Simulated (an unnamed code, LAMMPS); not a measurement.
## Ge well of 9 atomic layers along [001] in random Si0.3Ge0.7, interfaces sharp

Cell 17.02 × 17.02 × 51.44 Å, Si141Ge507, 648 atoms. Prepared with Tersoff's 1989 multicomponent potential (SiCGe.tersoff) (LAMMPS): minimisation of the atomic positions with the cell held fixed, which leaves this potential at a pressure of -3.1 GPa (stretched).

That structure was relaxed on in the same fixed cell with PBE, support functions at accuracy medium on the grid of 370 eV (unnamed code). Basis: localised support functions (accuracy medium) on a full density matrix. k-points: zone centre alone; occupations: Fermi-Dirac, 0.010 eV; spin polarisation not allowed. Spin-orbit coupling is left out.

Question: What does DFT change in the classical structure when the cell is held fixed?

Answer: The energy falls by 0.5 meV an atom over 3 steps; atoms move by 0.025 Å root mean square, 0.06 Å at most.
```json
[
 {"quantity": "4-fold atoms (%)", "classical minimum": "100.0", "after DFT steps": "100.0"},
 {"quantity": "spread of bond angles (°)", "classical minimum": "0.8", "after DFT steps": "1.1"}
]
```
